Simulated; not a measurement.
The reference is a 16-atom supercell of AlP in the zinc blende structure (space group F-43m, No. 216) at its relaxed geometry.

```yaml
crystal:
  lattice:
    - [0.00000, 5.47032, 5.47032]
    - [5.47032, 0.00000, 5.47032]
    - [5.47032, 5.47032, 0.00000]
  atoms:
    - { symbol: P, position: [0.12500, 0.12500, 0.12500] }
    - { symbol: P, position: [0.12500, 0.12500, 0.62500] }
    - { symbol: P, position: [0.12500, 0.62500, 0.12500] }
    - { symbol: P, position: [0.12500, 0.62500, 0.62500] }
    - { symbol: P, position: [0.62500, 0.12500, 0.12500] }
    - { symbol: P, position: [0.62500, 0.12500, 0.62500] }
    - { symbol: P, position: [0.62500, 0.62500, 0.12500] }
    - { symbol: P, position: [0.62500, 0.62500, 0.62500] }
    - { symbol: Al, position: [0.00000, 0.00000, 0.00000] }
    - { symbol: Al, position: [0.00000, 0.00000, 0.50000] }
    - { symbol: Al, position: [0.00000, 0.50000, 0.00000] }
    - { symbol: Al, position: [0.00000, 0.50000, 0.50000] }
    - { symbol: Al, position: [0.50000, 0.00000, 0.00000] }
    - { symbol: Al, position: [0.50000, 0.00000, 0.50000] }
    - { symbol: Al, position: [0.50000, 0.50000, 0.00000] }
    - { symbol: Al, position: [0.50000, 0.50000, 0.50000] }
```

All numbers come from PBEsol (PAW, without spin-orbit coupling), earlier PAW set.

Base values:

The pressure is 0.0 GPa.

Perturbation: a neutral Co on a P site (arrangement B), atoms relaxed at fixed cell, starting from a slightly rattled geometry.

Problem. What happens to the largest displacement of a host atom from its site in the perfect cell?

Solution. The largest displacement of a host atom from its site in the perfect cell comes out as 0.02 Å.

Problem. Estimate the effect on the pressure.

Solution. The pressure goes from zero to -0.5 GPa.

The magnetic state is the one reached from the starting moments; the real material's order can differ, and small cells can't hold many antiferromagnetic ones. The cell is small, so the values are those of an ordered compound at a high defect concentration; dilute-limit values will differ. Seeded moments were not kept for Co on a P site. The defect cell is spin-polarised and ends with 0.0 μB.
